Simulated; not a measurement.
**Equilibrium volume per atom of polar-o ZrO2 (model structure) at several levels of theory**

No measured value is used here.

```tsv
level (code)	value (Å³/atom)
LDA	___
PBE	11.60
PBEsol	___
PBE-D3(BJ)	11.38
PBE-D4	11.40
rVV10	11.74
r²SCAN	11.39
```

### Question
Fill in the missing entries.

### Answer

- LDA, value (Å³/atom): 10.96
- PBEsol, value (Å³/atom): 11.22

The program's density-functional and Hartree–Fock values are scalar-relativistic unless marked +SOC, with PAW data made under PBE.

A model structure was made by putting elements into a prototype or built by hand; here it ended with the formula and space group of a phase in our tables.
